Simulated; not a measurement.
## A constructed model of the (111) surface of fcc Ni, ferromagnetic, a layer of Os in place of the second plane (bottom of the slab: a bare face, its two planes held)

These are PBE (plane waves to 420 eV, PAW) values and carry that method's errors.

Slab: 6 atoms, 10.4 Å thick at the start (thin: gaps and levels are the slab's own); k 17x17x1, smearing 0.1 eV, dipole-corrected; 2 atoms held, the rest relaxed from a start in which the spacings on both sides of the Os plane were already wider than those between Ni planes (the energy released is counted from there, not from ideal fcc Ni sites); start symmetry kept, larger cells not searched; spin-polarised, started with all Ni moments parallel and ending with the top Ni plane weakly reversed (-0.13 μB) against the Ni below the Os; other starting moments were not compared; orders that need a larger cell were not tried, no spin-orbit, no U. It is one candidate, not shown to be the stable structure of the face.

```json
{
  "work_function_of_the_top_face": "5.12 eV",
  "energy_released_by_relaxation": "0.002 eV",
  "magnetic_moment_of_the_cell": "2.04 μB",
  "cost": "very roughly 5 core-minutes"
}
```
